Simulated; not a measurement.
Cs2AgBiBr6: pressure series

Start from Cs₂AgBiBr₆ (space group Fm-3m, No. 225; a = 11.187 Å).

Cell and atoms are relaxed at each pressure.

The values are results of PBEsol/PAW, spin-orbit coupling left out, not measurements.

| pressure (GPa) | band gap (eV) |
|---|---|
| -2 | 1.27 |
| -1 | 1.17 |
| 0 | 1.10 |
| 0.3 | 1.08 |
| 0.7 | 1.05 |
| 1.5 | ? |
| 5 | 0.86 |
| 7.5 | 0.77 |
| 10 | 0.68 |

Question: Fit E_g = E₀ + αP + βP² to the rows shown and predict the withheld row.

Answer: Least squares on the printed values gives E₀ = 1.11 eV, α = -63.9 meV/GPa, β = 2.2 meV/GPa² (largest residual 0.02 eV); this predicts 1.02 eV, and the run gives 1.01 eV, in agreement.

With Bi present, leaving out spin-orbit coupling can change the band edges. Load acts through the strain it causes; cell and atoms are relaxed under it. No phonon test of stability was made. Competing high-pressure phases were not computed.
